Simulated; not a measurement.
Density of states of a (101) slab of GePt (cut from a parent of space group no. 62; 24 atoms in the cell).

```
CELL_PARAMETERS angstrom
      3.65207     0.00000     0.00000
      0.00000     8.21994     0.00000
      0.00000     0.00000    23.83290
ATOMIC_POSITIONS crystal
  Ge 0.75000 0.46855 0.25175
  Ge 0.25000 0.20034 0.28624
  Ge 0.25000 0.79362 0.31718
  Ge 0.75000 0.40521 0.39662
  Ge 0.75000 0.99849 0.42757
  Ge 0.25000 0.73028 0.46205
  Ge 0.25000 0.32356 0.49300
  Ge 0.75000 0.93514 0.57244
  Ge 0.75000 0.52842 0.60338
  Ge 0.25000 0.26021 0.63786
  Ge 0.25000 0.85349 0.66881
  Ge 0.75000 0.46508 0.74825
  Pt 0.75000 0.70067 0.39111
  Pt 0.25000 0.49816 0.32269
  Pt 0.25000 0.20241 0.39046
  Pt 0.75000 0.99642 0.32334
  Pt 0.75000 0.23060 0.56692
  Pt 0.25000 0.02809 0.49851
  Pt 0.25000 0.73234 0.56627
  Pt 0.75000 0.52636 0.49916
  Pt 0.75000 0.76054 0.74273
  Pt 0.25000 0.55803 0.67432
  Pt 0.25000 0.26227 0.74208
  Pt 0.75000 0.05629 0.67497
```

Method of the run: PBE, PAW files (plane waves).

SCF settings: kpoints.mp_grid.grid = 5 3 1; hamiltonian.xc = pbe; hamiltonian.pseudopotentials = {kind: paw} (the program's default PAW files); scf.occupations.method = fermi_dirac; scf.occupations.width = 0.0073 Ry. Keys of the DOS step: output.dos.nscf_kmesh.grid = 8 5 1.

The starting cell comes from a database of computed structures (which also holds hypothetical and non-ambient phases and stackings), without a prior relaxation at this level. The slab is cut from that crystal, and its faces are unrelaxed. Its lattice was rescaled in the plane by a random factor within 2.5 % of one. Spin-orbit coupling is off. Spin polarisation is off. The two faces of this cut differ, and no dipole correction was used.

Total DOS (both spins), as means of the tabulated values in each energy bin; the zero is the program's Fermi level or highest filled level, and the curve is cut to this window:

(E (eV), states/eV/cell): (-7.88, 0.00); (-7.62, 0.07); (-7.38, 2.65); (-7.12, 7.13); (-6.88, 9.74); (-6.62, 12.6); (-6.38, 13.3); (-6.12, 15.7); (-5.88, 13.7); (-5.62, 23.3); (-5.38, 29.8); (-5.12, 27.0); (-4.88, 25.6); (-4.62, 25.1); (-4.38, 27.3); (-4.12, 30.6); (-3.88, 27.7); (-3.62, 28.5); (-3.38, 22.3); (-3.12, 27.6); (-2.88, 30.7); (-2.62, 27.2); (-2.38, 25.0); (-2.12, 22.2); (-1.88, 21.2); (-1.62, 19.2); (-1.38, 13.0); (-1.12, 7.62); (-0.88, 9.19); (-0.62, 11.5); (-0.38, 11.6); (-0.12, 8.60); (0.12, 7.08); (0.38, 9.16); (0.62, 10.1); (0.88, 9.46)

Around zero the curve holds about 7.3 states/eV/cell.

Keys are those of the program.
